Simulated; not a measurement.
Base system: SiO$_{2}$ (space group P6_322, No. 182; a = 5.061 Å, c = 8.595 Å; a cell from a computed database, its experimental status unchecked). Axes: x lies along a and z along c of the hexagonal cell.

The values are results of PBEsol (PAW, spin-orbit coupling left out), not measurements.

Strains are applied to the cell and any free atomic positions relax.

One change was made to it. Results:

```json
[
 {"quantity": "band gap", "base": "5.53 eV", "after": "5.51 eV"},
 {"quantity": "electron mass", "base": "0.56 mₑ (at Γ)", "after": "0.61 mₑ along c, 0.53 mₑ across (at Γ)"},
 {"quantity": "gap character", "base": "indirect, Γ–A (50 % along) → Γ", "after": "indirect, Γ–A (50 % along) → Γ"},
 {"quantity": "pressure (mean of the normal stresses, compression positive)", "base": "0.00 GPa", "after": "8.88 GPa"}
]
```

### Question
Name the change that was made.
A) isotropic strain −4.70 %
B) uniaxial strain ε_zz = +1.28 %
C) tensor shear ε_xy = −0.74 %
D) uniaxial strain ε_yy = −0.24 %

### Answer
A, isotropic strain −4.70 %. For comparison, the electron mass in the other runs: uniaxial strain ε_zz = +1.28 % gives 0.54 mₑ along z, 0.58 mₑ across (at Γ); uniaxial strain ε_yy = −0.24 % gives 0.56 mₑ (at Γ); tensor shear ε_xy = −0.74 % gives 0.56 mₑ (at Γ).

Effective masses come from finite differences of ±0.01 Å⁻¹. Whether these cells are dynamically stable was not tested. k-point labels follow each cell's own Brillouin zone.
